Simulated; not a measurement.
A frame of ab initio MD of amorphous Hf22Si22O88 on silicon (001) on the last leg of its preparation, 628 fs into this leg, kinetic temperature 1459 K, at a set volume with the inner crystal atoms (Si19 to Si63) held at ideal sites and the outer ones free. The leg lasts 0.6 ps and starts with fresh velocities, so the frame isn't in equilibrium. It is a model cell: composition and starting density were chosen by hand. Two oxygen atoms sit inside the held silicon, whose atoms can't relax around them.

```xyz
213
Lattice="11.6036 0.0000 0.0000 0.0000 11.6036 0.0000 0.0000 0.0000 26.7175" Properties=species:S:1:pos:R:3 pbc="T T T"
Si     1.6686     2.4139     0.2478
Si     2.0314     6.2059     0.4707
Si     2.6073     9.5939     0.2128
Si     5.9409     2.1992     0.2716
Si     6.1444     5.7531     0.7674
Si     5.2275     9.6865     0.0600
Si    11.0214     1.5940     0.1407
Si     9.2355     5.8682     0.0467
Si     9.9337     9.5502     0.4243
Si     2.1380     0.1975     1.6606
Si     1.9284     4.1547     1.7212
Si     1.9814     8.0446     1.8448
Si     5.8129     0.2160     1.5984
Si     5.8074     3.8974     1.9675
Si     5.7084     8.0377     1.5752
Si     9.8920     0.1850     1.5150
Si     9.5565     3.4721     0.8694
Si     9.6467     7.6819     1.7571
Si     0.0000     0.0000     3.0350
Si     0.0000     3.8680     3.0350
Si     0.0000     7.7360     3.0350
Si     3.8680     0.0000     3.0350
Si     3.8680     3.8680     3.0350
Si     3.8680     7.7360     3.0350
Si     7.7360     0.0000     3.0350
Si     7.7360     3.8680     3.0350
Si     7.7360     7.7360     3.0350
Si     0.0000     1.9340     4.4020
Si     0.0000     5.8020     4.4020
Si     0.0000     9.6700     4.4020
Si     3.8680     1.9340     4.4020
Si     3.8680     5.8020     4.4020
Si     3.8680     9.6700     4.4020
Si     7.7360     1.9340     4.4020
Si     7.7360     5.8020     4.4020
Si     7.7360     9.6700     4.4020
Si     1.9340     1.9340     5.7700
Si     1.9340     5.8020     5.7700
Si     1.9340     9.6700     5.7700
Si     5.8020     1.9340     5.7700
Si     5.8020     5.8020     5.7700
Si     5.8020     9.6700     5.7700
Si     9.6700     1.9340     5.7700
Si     9.6700     5.8020     5.7700
Si     9.6700     9.6700     5.7700
Si     1.9340     0.0000     7.1370
Si     1.9340     3.8680     7.1370
Si     1.9340     7.7360     7.1370
Si     5.8020     0.0000     7.1370
Si     5.8020     3.8680     7.1370
Si     5.8020     7.7360     7.1370
Si     9.6700     0.0000     7.1370
Si     9.6700     3.8680     7.1370
Si     9.6700     7.7360     7.1370
Si     0.0000     0.0000     8.5050
Si     0.0000     3.8680     8.5050
Si     0.0000     7.7360     8.5050
Si     3.8680     0.0000     8.5050
Si     3.8680     3.8680     8.5050
Si     3.8680     7.7360     8.5050
Si     7.7360     0.0000     8.5050
Si     7.7360     3.8680     8.5050
Si     7.7360     7.7360     8.5050
Si    -0.1130     1.9055     9.8319
Si    -0.2970     5.8348     9.3826
Si     0.2913     9.6014     9.8934
Si     3.8976     2.0139     9.8275
Si     4.1990     5.7442     9.7556
Si     3.9783     9.6321    10.2994
Si     7.6505     1.7932    10.1180
Si     7.8873     5.7519     9.8807
Si     7.8770     9.5601     9.6717
Si     1.6682     1.6726    11.1011
Si     1.9896     5.6402    10.6831
Si     1.9154     8.6641    11.1017
Si     5.6165     2.1564    11.4058
Si     6.0729     5.3945    11.3490
Si     6.2622     9.4022    11.2694
Si     9.6838     1.3208    11.2460
Si    10.0330     6.0470    11.1950
Si     9.9356     9.9267    11.1302
Hf     6.5581     6.9701    15.9254
Hf     7.2906     7.6111    22.1983
Hf     3.3079     2.7980    19.3122
Hf     9.1679     9.5829    17.6870
Hf     8.6577     6.2093    18.6009
Hf     6.8327     4.8188    20.8565
Hf     2.8416     2.5586    14.3214
Hf     6.9948     0.4811    17.9224
Hf     8.9478    11.2696    24.9479
Hf     4.0208     5.9688    22.6648
Hf    10.7418     0.0178    16.0414
Hf     5.6084     4.0240    17.1448
Hf    11.9228     4.9204    13.6005
Hf     9.4319     2.8051    18.2140
Hf     9.4354     4.2265    23.3131
Hf     3.2333    11.6640    25.6425
Hf     3.8697     0.6175    16.4359
Hf     4.1909     2.5781    22.6876
Hf     5.8801     0.3816    13.8891
Hf     0.0699     0.9065    23.5768
Hf     0.2735     9.8357    19.5350
Hf     1.9925    -0.4640    13.3296
Si    11.0410     6.9342    19.9102
Si     0.2928     3.3347    16.5092
Si     0.2118     3.9159    19.3379
Si     2.1745     7.8975    13.9962
Si     5.9047     9.8943    24.3787
Si    11.4392     7.4095    25.5072
Si     1.9646    11.8894    21.2393
Si     9.0572     1.8621    14.2597
Si     4.3457     5.6080    14.0389
Si     4.4733     9.7427    21.0582
Si     2.4870     7.0510    18.7013
Si     7.9580     2.6721    26.0672
Si     8.8382     8.5134    12.7914
Si    10.3274     9.7218    22.1514
Si     9.0931     1.7841    21.4731
Si     3.8695     8.9630    16.4727
Si     4.5394     5.3337    26.0287
Si     3.9333     2.8229    25.9615
Si     1.0030     3.8251    22.6234
Si     0.8327     7.7076    22.5163
Si     6.4752     0.5995    21.2494
Si     9.3403     4.8477    15.4005
O      9.2022     4.7235    17.1230
O      8.2441     7.8817    17.4872
O      7.9830     5.8054    15.1316
O     10.1692    10.5200    20.6603
O      1.6119    11.7871    19.7447
O      3.2663     1.7368    20.9832
O      7.2999     2.7021    17.3065
O     11.3049     4.6398    23.1706
O      7.4425    10.3183    18.3353
O     10.2557     8.2716    19.1252
O      9.8292     2.0043    20.0012
O      4.2739    10.5659    24.3043
O      9.7484     9.9120    15.9325
O      2.1854     1.4751    15.8389
O      8.2907     3.2903    24.5743
O      5.9994     0.3566    16.0927
O      3.6360     7.1564    13.7318
O      3.3580     7.9633    17.7282
O      7.5908     6.7856    20.2508
O      1.5849    -0.1713    11.3172
O      8.2931     3.2663    21.8001
O      9.2269     8.4392    22.3407
O      2.5973     8.6100    15.5571
O      1.9733     1.6028    12.7177
O     11.2277     8.9775    26.0579
O      7.5273     5.9530    26.4438
O      3.7093    10.4021    17.0775
O      1.6556     0.0245    24.5061
O      6.7521     1.5320    19.8795
O      0.8130     6.9302    13.8164
O      1.1233     7.9492    19.4308
O      8.0436     4.3772    19.3334
O      2.2862     7.1631    22.3405
O      5.0978     5.5688    24.4047
O     10.2657     5.2146    12.5899
O      6.1762    10.7983    12.2666
O      4.9107     5.9152    15.6028
O      4.7677     4.1417    18.8355
O      1.6048     7.1343    11.3187
O      1.3953     4.5622    12.0469
O     11.2483    -0.8475    17.9035
O      9.1794    11.3948    11.1358
O      8.1401     0.6275    21.7418
O      9.8608     6.6104    25.3608
O      4.6542     2.7829    15.8921
O     10.5847     5.7052    15.1432
O     10.6518     0.7040    25.5441
O      2.4517     4.3718    23.0893
O      5.5273     6.3591    21.5632
O      7.5082     1.3753    13.9163
O      3.1752    10.6197    21.4715
O      6.1291     3.6798    11.2333
O     10.2553     2.0597    22.8682
O      4.1033     1.3646    18.1946
O      0.4284    -0.2430    14.4430
O      7.1419     8.4374    12.4334
O     11.9857     7.6587    23.9856
O      1.7190     3.7411    18.6554
O     11.1170     1.9327    16.9420
O      7.2661    10.5839    23.8229
O      0.8277     3.2464    14.7687
O      7.9402     5.7565    22.6513
O      2.1515     9.0488    12.8005
O      3.4237     6.6566    26.2255
O      1.3786     8.1130     5.6941
O      9.1080     0.6746    17.5870
O     -0.2273     6.9520    21.5311
O      4.9344     1.8066    12.9062
O      5.6390    10.8324    21.0631
O      5.4264     8.7560    16.2393
O      8.0331     0.9448    26.1544
O     10.2495    10.6981    23.4126
O      2.8801     9.0629     7.1776
O      3.5911    -0.1310    14.3816
O      0.8567     6.3036    26.1390
O      0.3139     9.1025    21.8757
O      8.7663     3.3488    14.8035
O      4.9573     4.0411    21.5174
O      9.8315     7.3402    11.9131
O      5.4724     5.3051    12.9666
O      0.6074     4.2297    20.9387
O      3.9464     2.1458    24.5271
O      5.8766     1.6519    22.3955
O      3.1451     4.4216    14.2507
O      8.7477     9.7727    26.0228
O      9.9753     1.7010    12.8022
O      5.8264     8.6252    23.2225
O      6.5569     5.9162    17.5143
```

Method: PBE, scalar-relativistic without spin-orbit coupling (plane waves to 420 eV, PAW). Sampling: the zone centre alone; Fermi-Dirac width 0.1 eV; no spin polarisation. One k-point is coarse where levels lie close to the Fermi energy, as here: forces can move by some tenths of an eV/Å on a denser mesh.

Problem. Give the forces on the atoms.

Solution. 
```csv
atom,Fx,Fy,Fz
Si1,0.57,-1.82,-0.11
Si2,2.76,0.68,1.24
Si3,0.16,0.32,0.48
Si4,-1.49,0.29,1.07
Si5,1.51,2.56,-0.63
Si6,0.15,1.20,0.20
Si7,0.28,2.00,1.73
Si8,-1.29,0.30,0.70
Si9,1.14,-0.22,0.15
Si10,-1.76,-0.08,-0.86
Si11,0.24,0.02,-0.15
Si12,-0.45,-0.34,-0.25
Si13,-0.20,-1.15,-0.31
Si14,0.33,-1.01,-1.03
Si15,0.83,-2.12,1.03
Si16,-0.80,-1.42,1.71
Si17,-0.06,1.38,0.60
Si18,0.01,-0.86,-0.35
Si19,1.08,-0.14,-0.10
Si20,-0.20,0.11,-0.18
Si21,-0.19,0.42,0.52
Si22,1.61,0.53,0.37
Si23,-1.19,0.25,1.12
Si24,0.78,0.28,0.73
Si25,0.56,0.33,-0.98
Si26,1.72,-0.66,0.55
Si27,-0.90,0.65,0.05
Si28,0.15,0.00,-0.17
Si29,-0.12,-0.21,-0.17
Si30,-0.79,0.79,-0.70
Si31,-0.01,-0.07,0.06
Si32,0.04,-0.09,0.07
Si33,0.10,0.19,-0.32
Si34,0.28,-0.11,-0.09
Si35,0.08,-0.03,-0.14
Si36,0.17,-0.06,-0.03
Si37,0.05,0.08,0.12
Si38,0.42,-1.21,0.22
Si39,1.54,3.41,-1.82
Si40,-0.10,0.19,0.07
Si41,-0.09,-0.08,0.06
Si42,-0.01,0.11,0.04
Si43,-0.09,0.04,0.00
Si44,0.09,0.22,0.03
Si45,0.02,0.14,0.04
Si46,-0.40,0.46,0.04
Si47,0.08,-0.12,-0.16
Si48,-0.35,-4.54,4.25
Si49,0.11,-0.20,0.06
Si50,0.08,-0.10,-0.18
Si51,-0.11,-0.07,-0.12
Si52,-0.11,-0.03,0.01
Si53,-0.05,-0.40,-0.27
Si54,-0.13,0.11,-0.28
Si55,0.74,-0.68,-0.24
Si56,-0.44,-1.52,-1.22
Si57,0.11,2.24,-1.66
Si58,0.16,-0.22,1.01
Si59,0.26,-0.14,-0.87
Si60,1.23,0.13,1.29
Si61,-0.18,-0.04,0.10
Si62,-0.26,-1.21,0.72
Si63,-0.10,-1.92,-0.90
Si64,-1.36,0.57,-0.19
Si65,2.15,-1.41,1.89
Si66,-1.41,1.14,-0.51
Si67,-1.56,-1.10,0.59
Si68,-0.32,0.55,0.88
Si69,0.16,-1.07,-1.53
Si70,0.14,0.61,-0.86
Si71,1.05,0.76,0.72
Si72,1.14,1.43,0.49
Si73,2.73,-3.15,-0.63
Si74,-2.04,-1.31,0.98
Si75,2.22,2.27,-0.11
Si76,0.01,-0.26,-1.32
Si77,-1.64,-2.23,0.01
Si78,0.03,1.30,2.01
Si79,-0.83,2.08,-0.38
Si80,-1.45,-5.23,-1.46
Si81,-1.72,-1.47,-0.27
Hf82,2.02,1.40,0.82
Hf83,1.54,-0.45,-0.50
Hf84,2.25,-0.57,-1.16
Hf85,0.00,0.14,2.48
Hf86,-1.28,0.17,-1.45
Hf87,1.02,-0.34,1.38
Hf88,-0.13,-1.23,0.78
Hf89,0.70,3.97,-0.99
Hf90,-2.86,0.29,-1.48
Hf91,-1.28,-0.63,1.65
Hf92,0.21,1.04,-1.62
Hf93,3.17,-1.28,-2.06
Hf94,-0.82,2.55,1.32
Hf95,-2.35,-1.19,-1.35
Hf96,-2.88,0.30,-1.48
Hf97,-0.77,-0.42,-1.29
Hf98,1.03,-0.01,0.13
Hf99,0.00,0.08,-3.56
Hf100,0.81,-1.35,0.29
Hf101,3.81,-1.13,0.55
Hf102,-1.27,3.49,0.17
Hf103,-2.26,0.31,-0.95
Si104,1.00,0.22,0.24
Si105,0.74,-0.11,-1.61
Si106,0.21,0.81,1.24
Si107,0.08,-2.48,1.95
Si108,-2.41,-0.75,-0.24
Si109,-1.77,0.30,-1.43
Si110,1.77,-0.14,3.52
Si111,1.26,-2.94,0.47
Si112,-3.01,1.50,1.58
Si113,-1.63,-1.88,-0.21
Si114,-0.14,-0.44,0.66
Si115,0.16,-0.99,0.34
Si116,0.46,-0.32,-0.46
Si117,-1.54,-1.87,-2.84
Si118,2.52,4.80,-0.76
Si119,0.02,-1.14,1.69
Si120,-1.26,0.63,-2.78
Si121,-0.41,2.32,3.54
Si122,-0.89,-2.26,-1.10
Si123,-0.25,-1.11,-1.79
Si124,1.70,3.10,-0.12
Si125,-5.18,-0.42,1.31
O126,0.92,-0.28,0.27
O127,-0.46,-1.69,-1.20
O128,-0.51,0.54,-0.23
O129,1.80,-1.16,0.94
O130,-2.18,-1.93,-3.21
O131,-0.39,0.02,2.06
O132,-0.76,0.33,1.07
O133,-0.28,0.70,1.42
O134,0.10,-1.05,0.33
O135,0.66,0.12,0.51
O136,-0.63,-0.30,1.56
O137,2.45,0.59,0.07
O138,-0.36,0.58,-1.39
O139,0.09,0.61,0.46
O140,0.17,-0.18,1.01
O141,-0.78,-0.57,-0.46
O142,0.26,-2.10,-0.46
O143,0.05,-0.27,0.76
O144,0.17,-0.09,0.18
O145,-0.02,0.77,-0.25
O146,0.55,0.72,0.01
O147,-0.71,1.44,-0.27
O148,-2.18,-0.52,-4.25
O149,0.58,1.75,2.04
O150,-0.40,-0.97,1.07
O151,1.00,-0.50,1.08
O152,-0.88,1.35,0.79
O153,-0.39,1.08,0.03
O154,-1.02,-2.33,-0.71
O155,2.78,0.98,0.98
O156,0.21,-0.44,-0.73
O157,0.30,-0.01,0.41
O158,3.25,-0.80,-0.10
O159,-1.97,-0.02,-0.95
O160,0.41,-2.41,-0.74
O161,-0.60,0.13,0.78
O162,-0.26,-1.88,-1.31
O163,-1.19,-0.71,1.27
O164,0.39,-1.25,-0.07
O165,1.92,0.83,-2.90
O166,0.28,-1.82,0.97
O167,0.94,-0.08,0.57
O168,-2.46,-3.64,0.85
O169,1.80,-0.07,0.38
O170,-1.16,-0.07,-0.80
O171,2.85,-0.54,-0.80
O172,0.70,-0.09,-3.04
O173,3.02,0.95,-0.69
O174,1.01,1.34,-0.27
O175,0.13,-0.30,-0.60
O176,-1.59,1.03,0.10
O177,0.20,2.16,0.49
O178,-3.05,0.50,-2.29
O179,-0.33,1.37,2.18
O180,-0.23,-0.56,0.67
O181,-0.17,-0.59,-0.70
O182,-1.17,-0.14,3.21
O183,0.03,-0.65,0.22
O184,0.17,0.96,0.05
O185,0.39,1.20,1.12
O186,-0.61,0.61,0.46
O187,0.31,-0.87,0.03
O188,-0.72,1.34,0.75
O189,-0.48,-2.30,0.62
O190,-2.08,-0.16,-2.79
O191,-1.87,0.39,0.13
O192,-1.03,-2.30,-1.93
O193,-0.44,0.86,-0.23
O194,2.73,1.86,0.07
O195,1.14,-1.58,-1.47
O196,0.44,1.12,-1.06
O197,1.18,1.56,0.38
O198,0.68,1.46,0.27
O199,2.35,0.79,-0.17
O200,-2.72,0.34,-1.48
O201,-0.28,3.88,-0.10
O202,1.61,3.03,0.50
O203,-1.02,0.17,1.30
O204,-1.91,7.15,2.38
O205,0.92,0.76,-0.76
O206,0.55,-0.98,-0.49
O207,-0.25,-1.62,-1.24
O208,-0.73,-1.32,-0.15
O209,1.80,3.70,-0.83
O210,-0.43,-1.56,0.73
O211,-0.42,0.96,0.44
O212,0.48,-0.39,0.70
O213,0.39,-0.93,1.07
```
(forces in eV/Å)
